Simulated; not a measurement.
# By hand: formation energy of InP (wurtzite, P6₃mc) from the elements

We look at the formation energy of InP (wurtzite, P6₃mc) from the elements. Reaction: P (black phosphorus) + In (I4/mmm) → InP (wurtzite). A negative value means that the right-hand side lies lower. The value is per atom of the solid.

InP (wurtzite, P6₃mc), 4 atoms in the cell; this is a cell whose start was taken from, or built on, an entry of a structure database, and that this text hasn't matched to a measured one. Conventional cell: a = 4.1589 Å, b = 4.1589 Å, c = 6.8330 Å, α = 90.00°, β = 90.00°, γ = 120.00°.

Setting: static, neutral cells (PAW) whose structures rest at the PBE+D3(BJ) level. The program runs with its default PAW set. Other levels take these structures, unless marked own geometry. The lattices are those relaxed with PBE+D3(BJ), so at other levels the solids can be strained, which adds to the spread. The runs are scalar-relativistic, without spin-orbit coupling.

Total energies of the cells in eV, at zero smearing width. They compare only within one column; the weights balance every element.

| cell | atoms | weight | r2SCAN+D4 | r2SCAN+D4 (own geometry) |
|---|---|---|---|---|
| InP (wurtzite) | 4 | +2 | -12743.92812 | -12743.92834 |
| P (black phosphorus) | 4 | −1 | -3037.10579 | -3037.21033 |
| In (I4/mmm) | 1 | −4 | -5611.93356 | -5611.93380 |

r2SCAN+D4: 2 × (-12743.92812) − (-3037.10579) − 4 × (-5611.93356) = -3.016 eV; dividing by 8 atoms gives -0.38 eV/atom.

r2SCAN+D4 (own geometry): 2 × (-12743.92834) − (-3037.21033) − 4 × (-5611.93380) = -2.911 eV; dividing by 8 atoms gives -0.36 eV/atom.

What follows from the r2SCAN+D4 value: A formula unit of InP has 2 atoms, so it forms with -0.3770 × 2 = -0.754 eV, or -72.7 kJ/mol at 96.485 kJ/mol per eV.
